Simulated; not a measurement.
Input and output of a self-consistent single point for a single layer of WS2 with vacuum along c (P3m1, 3 atoms in the cell) (unnamed code).

Computed with LDA (PW92), default PAW files made with PBE (plane waves; the unnamed code).

The change in words: 1 x 1 x 1 supercell, one S atom moved by 0.02 angstrom along z; scf.occupations.method: fixed → fermi_dirac; scf.occupations.width: default → 0.05 eV. Reference geometry:
```
WS2
1.0
    3.16760     0.00000     0.00000
   -1.58380     2.74322     0.00000
    0.00000     0.00000    16.86583
W S
1 2
Direct
  0.00000   0.00000   0.00000
  0.33333   0.66667   0.90800
  0.33333   0.66667   0.09200
```

Reference input (self-consistent single point, DFT, LDA (PW92), plane waves, default PAW files made with PBE): basis.ecutwfc = 420 eV; kpoints.mp_grid.grid = 9 9 2; hamiltonian.xc = lda; hamiltonian.pseudopotentials = {kind: paw} (the program's default PAW files); scf.occupations.method = fixed. This run's input differs from it in these lines:

Unnamed-code input:
```diff
@@ -7,3 +7,3 @@
     - { symbol: W, position: [0.00000000, 0.00000000, 0.00000000] }
-    - { symbol: S, position: [0.33333300, 0.66666700, 0.90800000] }
+    - { symbol: S, position: [0.33333300, 0.66666700, 0.90918600] }
     - { symbol: S, position: [0.33333300, 0.66666700, 0.09200000] }
@@ -17,3 +17,3 @@
 scf:
-  occupations: { method: fixed }
+  occupations: { method: fermi_dirac, width: 0.05 eV }
 output:
```

Log, with long lists cut:

```
SCF iter   1: F=—  HF=-11871.584347 eV  |F-HF|=—  |Δ(HF+E_count)|=         —  Δρ=6.79e-3  dr2=1.56e-1  ethr=1.77e-3  ⟨swp⟩=9.3  Hψ=2954  notcnv=0
all-band conjugate gradients solve this SCF's bands
preconditioner: auto → none
SCF iter   2: F=—  HF=-11871.645770 eV  |F-HF|=—  |Δ(HF+E_count)|=   6.14e-2  Δρ=9.65e-3  dr2=5.11e-1  ethr=5.99e-4  ⟨swp⟩=3.5  Hψ=1070  notcnv=0  recentre
   [... lines left out ...]
SCF iter   5: F=—  HF=-11871.563341 eV  |F-HF|=—  |Δ(HF+E_count)|=   1.73e-3  Δρ=3.38e-4  dr2=7.52e-4  ethr=1.96e-5  ⟨swp⟩=2.2  Hψ=596  notcnv=0
SCF iter   6: F=—  HF=-11871.563280 eV  |F-HF|=—  |Δ(HF+E_count)|=   6.04e-5  Δρ=9.78e-5  dr2=1.58e-5  ethr=2.89e-6  ⟨swp⟩=2.0  Hψ=490  notcnv=0
SCF iter   7: F=—  HF=-11871.563225 eV  |F-HF|=—  |Δ(HF+E_count)|=   5.50e-5  Δρ=2.65e-5  dr2=8.21e-7  ethr=6.08e-8  ⟨swp⟩=2.8  Hψ=887  notcnv=0
SCF iter   8: F=-11871.563225 eV  HF=-11871.563225 eV  |F-HF|=4.39e-8  |Δ(HF+E_count)|=   6.10e-8  Δρ=7.51e-6  dr2=8.22e-8  ethr=3.85e-10  ⟨swp⟩=6.5  Hψ=2534  notcnv=0
SCF 1 converged in 8 iterations: F = -11871.563225 eV  dr2 = 8.22e-8
Free energy (F): -11871.563225 eV
Internal energy: -11871.563225 eV  (E = F + TS)
E sigma→0 (E₀):  -11871.563225 eV
Fermi energy:    1.004081 eV
--- Forces (eV/Å), atoms counted from 1 ---
  atom   1  W      0.00000000     0.00000000     0.33491196
  atom   2  S      0.00000000    -0.00000000    -0.24070771
  atom   3  S     -0.00000000    -0.00000000    -0.09371542
--- Stress (GPa, compression-positive) ---
       -1.361776       0.000000      -0.000000
        0.000000      -1.361776      -0.000000
       -0.000000      -0.000000       0.244155
  P = ⅓ Tr σ = -0.8265 GPa (-8.265 kbar)
  The stress holds the Pulay correction. Without it, at fixed plane waves, as pw.x and ABINIT print it: P = -0.8357 GPa
```

The run converged in 8 iterations. Against the reference run the free energy stays essentially unchanged (within 1 meV/atom), the pressure goes from -1.23 to -0.83 GPa, the largest force goes from 0.135 to 0.335 eV/Å and the gap on the mesh goes from 1.806 to 1.728 eV.

The starting cell comes from a database of computed structures (which also holds hypothetical and non-ambient phases and stackings), without a prior relaxation at this level. Its lattice was rescaled by up to half a per cent. For this run, on top of that: 1 x 1 x 1 supercell, one S atom moved by 0.02 angstrom along z. Spin-orbit coupling is off. The unnamed code's pressure includes its estimate of the finite-basis (Pulay) stress. Stress and pressure are taken over the whole cell, vacuum included, so their size depends on the vacuum's thickness and isn't that of bulk WS2.
